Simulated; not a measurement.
# YCo5: element substitutions

The parent structure is YCo₅ (space group P6/mmm, No. 191; ferromagnetic).

```
YCo5
1.0
    4.83859     0.00000     0.00000
   -2.41930     4.19034     0.00000
    0.00000     0.00000     3.89533
Y Co
1 5
Cartesian
  0.00000   0.00000   0.00000
  0.00000   2.79356   0.00000
  2.41930   1.39678   0.00000
  2.41930   0.00000   1.94767
  1.20965   2.09517   1.94767
 -1.20965   2.09517   1.94767
```

Each row replaces one element on all its sites; cell and atoms are relaxed.

Computed with PBEsol/PAW, no spin-orbit coupling.

| case | c/a ratio | lattice parameter a |
|---|---|---|
| base | 0.805 | 9.144 bohr |
| Y → Rb | 0.718 | ___ |
| Co → Rh | ___ | ___ |
| Co → Nb | ___ | 10.983 bohr |

### Question
What belongs in the blanks?

### Answer

- Y → Rb, lattice parameter a: 9.846 bohr
- Co → Rh, c/a ratio: 0.828
- Co → Rh, lattice parameter a: 9.735 bohr
- Co → Nb, c/a ratio: 0.736

The magnetic state is the one reached from the starting moments; the real material's order can differ, and small cells can't hold many antiferromagnetic ones. Whether these cells are dynamically stable was not tested. As relaxed here, RbCo5 and YNb5 are hypothetical phases, not in the database extracts checked. Spin-polarised in the final run: RbCo5 and base; the other runs are not.
